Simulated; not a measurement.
## How the c axis length of B2O3 (P3₁21, No. 152) moves with the method

No measured value is used here.

| level (code) | value (Å) |
|---|---|
| LDA | 8.056 |
| PBE | ? |
| PBEsol | 8.372 |
| PBE-D3(BJ) | 8.471 |
| PBE-D4 | 8.437 |
| r²SCAN | 8.393 |
| r²SCAN-D4 | ? |
| r²SCAN+rVV10 | 8.222 |

Task: What belongs in the gaps?

Result: 
- PBE, value (Å): 8.903
- r²SCAN-D4, value (Å): 8.284

The program's density-functional and Hartree–Fock values are scalar-relativistic unless marked +SOC, with PAW data made under PBE.
